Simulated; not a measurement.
**OH on the 1x1 (10-10) surface of wurtzite ZnO (cut with top plane O + Zn), one in a 2x1 cell, started at the site 'top Zn #2'**

Host crystal: wurtzite ZnO, with a band gap (PBE, scalar-relativistic without spin-orbit coupling).

Method: r2SCAN, at the PBE geometry (plane waves to 500 eV, PAW).

Set-up: 34 atoms, 9.4 Å thick at the start under the adsorbate (thin: gaps and levels are the slab's own); mesh 3x4x1; 0.01 eV smearing; dipole correction on; single point; no symmetry held, on the structure that PBE left; spin-polarised, ending with about 0.8 μB a cell, a value that depends on the mesh; orders that need a larger cell were not tried, no spin-orbit, no U, no dispersion correction. The slab shows no gap over 0.04 eV on its mesh. The program's check for a lower electronic state was not made. It is one chosen start, not shown to be the lowest state of the adsorbate.

- adsorption energy against H2O(g) − ½ H2(g) at the same level: 1.59 eV
- change of the step from the bottom to the top vacuum level, against the clean slab: 0.68 eV
- height of the binding atom over the mean of the host atoms within 0.3 Å of the top one: 1.589 Å
- nearest host atoms of the binding atom: Zn at 1.88 Å, O at 2.85 Å, O at 2.91 Å
- note: in the relaxation the adsorbate left its starting site by 1.9 Å

A negative adsorption energy means that the adsorbate is more stable on the surface than in its reference.
